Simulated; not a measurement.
The starting structures come from a database of crystals and need not be the phases stable at ambient conditions.

Consider the following.

```yaml
crystal:
  lattice:
    - [3.56362, 0.00000, 0.00000]
    - [0.00000, 5.92910, 0.00000]
    - [0.00000, 0.00000, 6.99178]
  atoms:
    - { symbol: Ca, position: [0.75000, 0.24907, 0.88814] }
    - { symbol: Ca, position: [0.25000, 0.75093, 0.11186] }
    - { symbol: Ca, position: [0.25000, 0.25093, 0.38814] }
    - { symbol: Ca, position: [0.75000, 0.74907, 0.61186] }
    - { symbol: F, position: [0.75000, 0.47858, 0.16574] }
    - { symbol: F, position: [0.25000, 0.52142, 0.83426] }
    - { symbol: F, position: [0.25000, 0.02142, 0.66574] }
    - { symbol: F, position: [0.75000, 0.97858, 0.33426] }
    - { symbol: F, position: [0.25000, 0.64349, 0.42648] }
    - { symbol: F, position: [0.75000, 0.35651, 0.57352] }
    - { symbol: F, position: [0.75000, 0.85651, 0.92648] }
    - { symbol: F, position: [0.25000, 0.14349, 0.07352] }
```

Space group of this cell: Pnma. The cell is taken as given.

These are r2SCAN (plane waves, PAW) values and carry that method's errors.

The current runs along the normal of the first two printed vectors; no spin-orbit coupling. Scaled by the factor s: the length along the current (ions clamped). The meshes follow the cell: 8×6×6 and 8×6 across at s = 0.97, 8×6×6 and 8×6 across at s = 1.00, 8×6×4 and 8×6 across at s = 1.03.

| s | mean pressure (GPa) | slowest mid-gap decay constant κ (1/Å) |
|---|---|---|
| 0.97 | 2.9 | ? |
| 1.00 | -0.5 | 0.585 |
| 1.03 | -3.2 | 0.576 |

**Question.** Take the slope of the slowest mid-gap decay constant κ against ln s from the two given rows, extrapolate to s = 0.97, and say what the run there gives.

**Answer.** Slope = (0.576 − 0.585) / ln 1.03 = -0.304 1/Å. The line gives 0.585 + (-0.304) × ln 0.97 = 0.594 1/Å. The run gives 0.593 1/Å, which agrees with the line within the rounding of the values.
